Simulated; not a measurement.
System: Ta-vacancy pair (Ta on one host Ag site, one Ag site vacant) in fcc Ag (neutral cell). The step: direct exchange of Ta with the vacancy (Ta-vacancy distance between ideal sites 2.93 Å throughout); the atom moves 2.97 Å along (0.00, 0.51, 0.51) of the unit cell; the moving atom starts with neighbours 4 Ag at 2.88, Ag at 2.89, 6 Ag at 2.91 Å and ends with 4 Ag at 2.88, Ag at 2.89, 6 Ag at 2.91 Å. DFT values are from the program (plane-wave PAW, 420 eV unless said) in a cell of 32 host sites, spin-restricted, static, with no finite-size correction. Forms of the defect that were not tried may lie lower. The start lies 0.15 eV above the lowest site run (PBE). For the PBE band: the saddle point's order was not checked, and it lies on a symmetry element of the cell, where a band can be held. The 2×2×2 mesh is too coarse for this metal cell, as the two PBE rows show, so barriers on it, r2SCAN's included, are not converged values and compare only with each other; no mesh denser than 4×4×4 was tried.

```
Level                                                                           Forward barrier (eV)  Cost of the band or of the saddle's single point
------------------------------------------------------------------------------  --------------------  ------------------------------------------------
CHGNet universal potential (has no charge state), its own band                                  0.99                                                 -
PBE, a 2×2×2 k-point mesh shifted by half a step, band relaxed                                  1.38                      very roughly 25 core-minutes
PBE, a 4×4×4 k-point mesh shifted by half a step, same geometries                               1.05                     around 8 core-minutes (rough)
r2SCAN at 500 eV, a 2×2×2 k-point mesh shifted by half a step, same geometries            (withheld)                          roughly 2.8 core-minutes
```

Q: Fill in the missing entries.

A: 
- r2SCAN at 500 eV, a 2×2×2 k-point mesh shifted by half a step, same geometries, Forward barrier (eV): 1.36

The program is a code for electronic structure.
